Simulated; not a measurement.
What biaxial strain +3.00 %, plane normal [001], relaxed out of plane does to SrO

Start from SrO in the rock salt structure (space group Fm-3m, No. 225; a = 5.195 Å). Axes: x, y, z lie along the cube axes.

Perturbation: biaxial strain +3.00 %, plane normal [001], relaxed out of plane (Cartesian); in-plane vectors clamped, the third vector and the atoms free.

Method: DFT with PBE, PAW potentials and a 420 eV plane-wave cutoff, no spin-orbit coupling. k-mesh 11×11×11 (Γ-centred); smearing 0.05 eV (Fermi–Dirac).

| quantity | base | changed | shift |
|---|---|---|---|
| volume per atom | 17.52 Å³ | 18.29 Å³ | +0.77 Å³ |
| space group | Fm-3m (No. 225) | I4/mmm (No. 139) | – |
| shortest interatomic distance | 259.7 pm | 255.5 pm | -4.2 pm |
| energy relative to the base (free energy F) | 0 meV/atom | +16 meV/atom | +16 meV/atom |
| pressure (mean of the normal stresses, compression positive) | 0.00 GPa | -2.93 GPa | -2.93 GPa |
| band gap | 3.33 eV | 3.14 eV | -0.185 eV |
| gap character | – | indirect, Γ → M | – |
| electron mass | 1.2 mₑ along k, 0.41 mₑ across (at X) | 1.2 mₑ along k, 0.42 mₑ across (at X) | – |
| valence-band top at Γ (three highest levels, from the VBM) | 0.00, 0.00, 0.00 eV | 0.00, -0.13, -0.13 eV | – |
| out-of-plane strain | – | -1.62 % | – |
| ratio −ε⊥/ε∥ | – | 0.54 | – |
| mean in-plane stress (compression positive) | – | -4.4 GPa | – |

Final structure (turned so that z lies along the plane normal):

```
CELL_PARAMETERS angstrom
      3.78356     0.00000     0.00000
      0.00000     3.78356     0.00000
      1.89178    -1.89178     2.55548
ATOMIC_POSITIONS crystal
  Sr 0.00000 0.00000 0.00000
  O  0.50000 0.50000 0.00000
```

Cost of the whole job for the changed cell (relaxation, final SCF and bands): around 27 core-seconds (rough).

Effective masses come from finite differences of ±0.01 Å⁻¹. Along k means along the line from Γ to the band edge. Whether these cells are dynamically stable was not tested. Labels are those of the standard path for the cell's own space group.
